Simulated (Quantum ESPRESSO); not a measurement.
# Quantum ESPRESSO run on a (111) slab of Yb (cut from a parent of space group no. 225; 2 atoms in the cell): self-consistent single point

Method: PBE, SSSP 1.1.2 efficiency (PBE) pseudopotentials (plane waves; Quantum ESPRESSO).

This input was run:

```fortran
&CONTROL
 calculation = 'scf'
 prefix = 'Yb'
 outdir = './tmp/'
 pseudo_dir = './'
 tprnfor = .true.
 tstress = .true.
/
&SYSTEM
 ibrav = 4
 celldm(1) = 7.3591981866
 celldm(3) = 4.411474179968
 nat = 2
 ntyp = 1
 ecutwfc = 50
 ecutrho = 400
 occupations = 'smearing'
 smearing = 'fd'
 degauss = 0.0073499
/
&ELECTRONS
 conv_thr = 1.0d-9
 mixing_beta = 0.4
/
ATOMIC_SPECIES
Yb   173.0540  Yb.GGA-PBE-paw-v1.0.UPF
ATOMIC_POSITIONS {crystal}
Yb    0.0000000000    0.0000000000    0.4074580000
Yb    0.6666666667    0.3333333333    0.5925420000
K_POINTS {automatic}
5 5 1  0 0 0
```

The program printed (abridged):

```
     G-vector sticks info
     --------------------
     sticks:   dense  smooth     PW     G-vecs:    dense   smooth      PW
     Sum        1495     745    211               205845    72855   11221

     bravais-lattice index     =            4
     lattice parameter (alat)  =       7.3592  a.u.
     unit-cell volume          =    1522.6703 (a.u.)^3
     number of atoms/cell      =            2
     number of atomic types    =            1
     number of electrons       =        48.00
     number of Kohn-Sham states=           29
     kinetic-energy cutoff     =      50.0000  Ry
     charge density cutoff     =     400.0000  Ry
     scf convergence threshold =      1.0E-09
     mixing beta               =       0.4000
     number of iterations used =            8  plain     mixing
     Exchange-correlation= SLA PW PBX PBC
                           (   1   4   3   4   0   0   0)

     crystal axes: (cart. coord. in units of alat)
               a(1) = (   1.000000   0.000000   0.000000 )
               a(2) = (  -0.500000   0.866025   0.000000 )
               a(3) = (   0.000000   0.000000   4.411474 )

     reciprocal axes: (cart. coord. in units 2 pi/alat)
               b(1) = (  1.000000  0.577350 -0.000000 )
               b(2) = (  0.000000  1.154701  0.000000 )
               b(3) = (  0.000000 -0.000000  0.226682 )

     ./Yb.GGA-PBE-paw-v1.0.UPF
     Pseudo is Projector augmented-wave + core cor, Zval = 24.0
     Shape of augmentation charge: BESSEL
     Using radial grid of 1117 points,  8 beta functions with:
     Q(r) pseudized with 0 coefficients

     atomic species   valence    mass     pseudopotential
     Yb               24.00   173.05400     Yb( 1.00)

     12 Sym. Ops., with inversion, found ( 6 have fractional translation)

   Cartesian axes

     site n.     atom                  positions (alat units)
         1        Yb     tau(   1) = (   0.0000000   0.0000000   1.7974904  )
         2        Yb     tau(   2) = (   0.5000000   0.2886751   2.6139837  )

     number of k points=     5  Fermi-Dirac smearing, width (Ry)=  0.0073
                       cart. coord. in units 2pi/alat
        k(    1) = (   0.0000000   0.0000000   0.0000000), wk =   0.0800000
        k(    2) = (   0.0000000   0.2309401   0.0000000), wk =   0.4800000
        k(    3) = (   0.0000000   0.4618802   0.0000000), wk =   0.4800000
        k(    4) = (   0.2000000   0.3464102   0.0000000), wk =   0.4800000
        k(    5) = (   0.2000000   0.5773503   0.0000000), wk =   0.4800000

     Dense  grid:   205845 G-vectors     FFT dimensions: (  48,  48, 216)

     Smooth grid:    72855 G-vectors     FFT dimensions: (  36,  36, 150)

     Initial potential from superposition of free atoms

     starting charge      47.9920, renormalised to      48.0000

     negative rho (up, down):  3.863E-05 0.000E+00

     Self-consistent Calculation

     iteration #  1     ecut=    50.00 Ry     beta= 0.40
     Davidson diagonalization with overlap
     ethr =  1.00E-02,  avg # of iterations =  2.6

     negative rho (up, down):  1.180E-05 0.000E+00

     total energy              =   -2021.61098160 Ry
     estimated scf accuracy    <       0.82697827 Ry

     iteration #  2     ecut=    50.00 Ry     beta= 0.40
     Davidson diagonalization with overlap
     ethr =  1.72E-03,  avg # of iterations =  7.0

     total energy              =   -2018.60586165 Ry
     estimated scf accuracy    <      25.43149503 Ry

     iteration #  3     ecut=    50.00 Ry     beta= 0.40
     Davidson diagonalization with overlap
     ethr =  1.72E-03,  avg # of iterations =  4.4

     total energy              =   -2022.27657652 Ry
     estimated scf accuracy    <       0.43200253 Ry

   [... 38 blocks of this kind left out ...]

     iteration # 42     ecut=    50.00 Ry     beta= 0.40
     Davidson diagonalization with overlap
     ethr =  4.26E-11,  avg # of iterations =  1.4

     negative rho (up, down):  6.543E-08 0.000E+00

     total energy              =   -2022.14361272 Ry
     estimated scf accuracy    <          2.0E-09 Ry

     iteration # 43     ecut=    50.00 Ry     beta= 0.40
     Davidson diagonalization with overlap
     ethr =  4.15E-12,  avg # of iterations =  2.2

     negative rho (up, down):  6.554E-08 0.000E+00

     End of self-consistent calculation

          k = 0.0000 0.0000 0.0000 (  9103 PWs)   bands (ev):

   -50.5069 -50.5031 -22.9261 -22.8312 -22.7306 -22.7306 -22.7170 -22.7170
    -2.4723  -1.0306   1.3209   1.3336   1.3413   1.3631   1.3862   1.3862
     1.3890   1.3890   1.4213   1.4213   1.4291   1.4291   1.4563   1.4577
     1.9199   2.4520   3.5211   4.3832   4.5614

          k = 0.0000 0.2309 0.0000 (  9100 PWs)   bands (ev):

   -50.5048 -50.5017 -22.9130 -22.8370 -22.7777 -22.7673 -22.7448 -22.7279
    -1.7894  -0.3427   1.3321   1.3444   1.3619   1.3740   1.3800   1.3894
     1.3896   1.3990   1.4088   1.4154   1.4162   1.4238   1.4254   1.4381
     2.0400   2.7151   3.4420   3.7639   3.9998

   [... 3 blocks of this kind left out ...]

     the Fermi energy is     1.8923 ev

!    total energy              =   -2022.14361272 Ry
     estimated scf accuracy    <          8.1E-11 Ry
     smearing contrib. (-TS)   =      -0.01350297 Ry
     internal energy E=F+TS    =   -2022.13010975 Ry

     The total energy is F=E-TS. E is the sum of the following terms:
     one-electron contribution =   -2331.73131622 Ry
     hartree contribution      =    1100.07061306 Ry
     xc contribution           =     -76.03799432 Ry
     ewald contribution        =     253.58538541 Ry
     one-center paw contrib.   =    -968.01679769 Ry

     convergence has been achieved in  43 iterations

     negative rho (up, down):  6.554E-08 0.000E+00

     Forces acting on atoms (cartesian axes, Ry/au):

     atom    1 type  1   force =     0.00000000    0.00000000    0.01480598
     atom    2 type  1   force =    -0.00000000   -0.00000000   -0.01480598

     Total force =     0.020939     Total SCF correction =     0.000000

     negative rho (up, down):  6.554E-08 0.000E+00
          total   stress  (Ry/bohr**3)                   (kbar)     P=       -8.96
  -0.00005992   0.00000000   0.00000000           -8.81        0.00        0.00
   0.00000000  -0.00005992   0.00000000            0.00       -8.81        0.00
   0.00000000   0.00000000  -0.00006280            0.00        0.00       -9.24

   JOB DONE.
```

The run converged in 43 iterations.

The starting cell has typed, rounded lattice constants, without a prior relaxation at this level. The slab is cut from that crystal, and its faces are unrelaxed. Its lattice was rescaled by up to half a per cent. Spin polarisation is off.

Cost on one core of a shared machine: roughly 10 min.
